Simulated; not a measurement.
Amorphous silicon (Si₆₄)

It comes from a melt-quench run on a machine-learned potential (CHGNet), relaxed afterwards by DFT. The hot cell started wider than the set density and was brought back towards it in steps. It is the lowest in DFT energy of 2 quenches. It is a model cell: composition and starting density were chosen by hand, and all elements were melted together. No dispersion term was used. It was annealed in between by ab initio MD, 121 steps of 2.0 fs from 1045 K.

These are PBE, scalar-relativistic without spin-orbit coupling (plane waves to 420 eV, PAW) values and carry that method's errors. Geometry, pressure, stress and energy are those of the PBE run. Its sampling: a 2×2×2 Γ-centred mesh; Fermi-Dirac width 0.05 eV; no spin polarisation. The levels at the Fermi energy are partly filled. A closed spacing in one fast-quenched cell at PBE doesn't show the material to be a metal.

```json
{
 "number_of_atoms_in_the_cell": "64",
 "Density (held, not predicted)": "2.34 g/cm³",
 "volume_per_atom": "134.3 bohr^3",
 "Pressure on a 2×2×2 Γ-centred mesh": "1.90 GPa",
 "Largest force and stress component on that mesh (the relaxation ran on one k-point at (1/4, 1/4, 1/4))": "0.20 eV/Å and 3.0 GPa",
 "Energy relative to silicon (lowest mix at this level among the phases computed, not always the ambient ones)": "0.293 eV/atom",
 "Gap on a 2×2×2 Γ-centred mesh (PBE)": "within the smearing (under twice its width)"
}
```

Bonds are counted up to Si-Si 2.72 Å.

The mean coordination of Si comes out as 4.16 (2 with 3, 50 with 4, 12 with 5). The mean Si-Si bond comes out as 2.388 Å (spread 0.076 Å, 133 counted) and the bond angle at Si is mean 106.6°, spread 19.1°.

Its density started from a set value of 2.34 g/cm³. The simulated quench (nominally 120 K/ps over its main leg) is rapid and tends to freeze in more defects than a deposited or slowly cooled glass has. One small periodic cell is one sample of the glass; other quenches scatter about these values. The volume was held where the preparation left it, at a PBE pressure of 1.9 GPa. Stress components on the final sampling reach 3.0 GPa. On a 2×2×2 Γ-centred mesh force components of up to 0.20 eV/Å stay, since the relaxation ran on one k-point at (1/4, 1/4, 1/4).
